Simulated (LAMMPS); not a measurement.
Simulation of a melt made from HgS (zinc blende), 4096 atoms, at 770 K and 0 GPa, brought to that temperature within a few picoseconds.

Level of theory: classical MD, pair style sw, file CdTeZnSeHgS0.sw, run in LAMMPS.

| angle (°) | probability per degree, S-Hg-S |
|---|---|
| 49.50 | 0.0000 |
| 52.50 | 0.0003 |
| 55.50 | 0.0018 |
| 58.50 | 0.0040 |
| 61.50 | 0.0060 |
| 64.50 | 0.0065 |
| 67.50 | 0.0065 |
| 70.50 | 0.0061 |
| 73.50 | 0.0067 |
| 76.50 | 0.0069 |
| 79.50 | 0.0075 |
| 82.50 | 0.0092 |
| 85.50 | 0.0102 |
| 88.50 | 0.0117 |
| 91.50 | 0.0124 |
| 94.50 | 0.0143 |
| 97.50 | 0.0160 |
| 100.5 | 0.0165 |
| 103.5 | 0.0171 |
| 106.5 | 0.0187 |
| 109.5 | 0.0189 |
| 112.5 | 0.0184 |
| 115.5 | 0.0170 |
| 118.5 | 0.0159 |
| 121.5 | 0.0136 |
| 124.5 | 0.0120 |
| 127.5 | 0.0095 |
| 130.5 | 0.0081 |
| 133.5 | 0.0066 |
| 136.5 | 0.0061 |
| 139.5 | 0.0050 |
| 142.5 | 0.0043 |
| 145.5 | 0.0034 |
| 148.5 | 0.0030 |
| 151.5 | 0.0026 |
| 154.5 | 0.0021 |
| 157.5 | 0.0017 |
| 160.5 | 0.0015 |
| 163.5 | 0.0015 |
| 166.5 | 0.0012 |
| 169.5 | 0.0010 |
| 172.5 | 0.0007 |
| 175.5 | 0.0004 |
| 178.5 | 0.0002 |

The data show:
- state found: liquid
- most common S-Hg-S angle: in the 3° bin centred on 109.5° (mean of all 106°)

Caution: enthalpy drifts during the constant-pressure average: a transition or slow ageing; fluctuation values are void. Caution: at ambient pressure real HgS sublimes or decomposes before or as it melts, so this liquid is the model's. Caution: a run this short can hold a crystal over, or a liquid under, the potential's melting point.
